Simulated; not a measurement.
Input:

End structure of a constructed model of the (100) surface of fcc Cu, a pseudomorphic layer of Cr in the host's stacking (bottom of the slab: a bare face, its two planes held):

```xyz
7
Lattice="2.5668 0.0000 0.0000 0.0000 2.5668 0.0000 0.0000 0.0000 27.5000" Properties=species:S:1:pos:R:3 pbc="T T T"
Cu     1.2834     1.2834     8.1268
Cu     0.0000     0.0000     9.9418
Cu     1.2834     1.2834    11.7660
Cu     0.0000     0.0000    13.5882
Cu     1.2834     1.2834    15.4040
Cu     0.0000     0.0000    17.2336
Cr     1.2834     1.2834    19.0609
```

Model: 7-atom slab, 11.2 Å thick at the start, 15x15x1 mesh, Fermi-Dirac 0.1 eV, dipole correction, 2 atoms held, the rest relaxed; symmetry of the start imposed; spin-polarised, no spin-orbit, no U. The starting moment on Cr vanished, so the value is for a non-magnetic layer; with one Cr atom a cell, antiferromagnetic order within the layer, which Cr tends to favour, could not form and was not tried. It is one candidate, not shown to be the stable structure of the face.

Question: What is the computed work function of the top face (PBE)?

Answer: 5.04 eV
